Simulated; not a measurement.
GeF4: pressure series

Start from GeF4 (space group I-43m, No. 217; a = 5.8422 Å).

Cell and atoms are relaxed at each pressure.

All numbers come from PBE/PAW, no spin-orbit coupling, earlier PAW set.

```tsv
pressure (GPa)	volume per atom (Å³/atom)
0	19.940
0.3	?
0.7	17.405
1.5	16.085
3	14.721
5	13.652
7.5	12.786
10	12.175
```

Task: Fit the third-order Birch–Murnaghan form P(V) = (3B₀/2)[(V₀/V)^(7/3) − (V₀/V)^(5/3)]·[1 + (3/4)(B₀′ − 4)((V₀/V)^(2/3) − 1)] (squares taken in P) to the rows shown and predict the withheld row.

Result: Least squares on the printed values gives V₀ = 20.131 Å³/atom, B₀ = 2.18 GPa, B₀′ = 11.8; this predicts 18.468 Å³/atom, and the run gives 18.564 Å³/atom, 0.096 higher.

Load acts through the strain it causes; cell and atoms are relaxed under it. Whether these cells are dynamically stable was not tested. No other phases were tried under pressure.
